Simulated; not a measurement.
## rock-salt TiN (1 1 0) on zinc-blende GaSb (1 1 0) (film strained to the substrate, started from cuts of the bulks and a machine-learned relaxation; slabs Ga6Sb6 and N12Ti12, which can lie off the formulas)

A periodic stack without vacuum, rock-salt TiN (1 1 0) on zinc-blende GaSb (1 1 0) (film strained to the substrate, started from cuts of the bulks and a machine-learned relaxation; slabs Ga6Sb6 and N12Ti12, which can lie off the formulas): substrate slab Ga6Sb6, film N12Ti12, surface cells [[0, -1], [1, -1]] and [[1, 0], [1, 2]], film strained by +3.4 and +3.4 %, outermost planes GaSb/GaSb and NTi/NTi as cut, which need not be the usual terminations and can put a slab off its formula.

The start was prepared with a machine-learned potential, and the result is one local minimum, with the in-plane cell held and forces under 0.04 eV/Å; the film can end far from its bulk form.

These are PBE (plane waves to 420 eV, PAW) values and carry that method's errors. Scalar-relativistic, without spin–orbit coupling; the runs are not spin-polarised. Its k-point mesh 9×5×1, Fermi–Dirac width 0.05 eV.

The interface area is 27.3 Å² and the period comes out as 22.78 Å. The heights between the nearest atoms of the two slabs at the two interfaces is 2.01 and 2.23 Å and the Ga–Ti contacts across the interfaces within 1.22 times the sum of covalent radii is 4, mean 2.90 Å. The Sb–Ti contacts across the interfaces within 1.22 times the sum of covalent radii comes out as 4, mean 3.01 Å and the Ga–N contacts across the interfaces within 1.22 times the sum of covalent radii is 1, mean 2.02 Å. The N–Sb contacts across the interfaces within 1.22 times the sum of covalent radii is 1, mean 2.32 Å. The slope of the mean potential energy in the substrate is -1.9 MV/cm × e.

```
GaTi2N2Sb
1.0
    4.39285    -0.00024     0.03482
    4.39243     6.21157     0.13672
    2.01551     2.45262    22.84354
Ga Sb N Ti
6 6 12 12
Direct
  0.80767   0.86702   0.14355
  0.75392   0.46929   0.04395
  0.79523   0.77937   0.34193
  0.80692   0.31749   0.24134
  0.81359   0.66413   0.53715
  0.80398   0.22643   0.42723
  0.54492   0.17792   0.04557
  0.55609   0.61709   0.14659
  0.55486   0.06891   0.24275
  0.54523   0.53233   0.33574
  0.54597   0.97726   0.44164
  0.56436   0.41916   0.52543
  0.77517   0.65986   0.62545
  0.27879   0.15114   0.63096
  0.52628   0.37568   0.68941
  0.02948   0.87310   0.68854
  0.27367   0.09522   0.75572
  0.77395   0.59490   0.75512
  0.02174   0.81544   0.81848
  0.52096   0.31616   0.81952
  0.76735   0.53577   0.88660
  0.26668   0.03695   0.88566
  0.52028   0.25436   0.94396
  0.01232   0.76036   0.94435
  0.03089   0.37181   0.68797
  0.52030   0.88326   0.68612
  0.28520   0.64494   0.63126
  0.77533   0.15683   0.63245
  0.52102   0.81560   0.81987
  0.02060   0.31527   0.82081
  0.77217   0.09728   0.75439
  0.27696   0.59268   0.75449
  0.01379   0.25873   0.94625
  0.52090   0.75572   0.94349
  0.26468   0.53796   0.88788
  0.77470   0.02831   0.88719
```
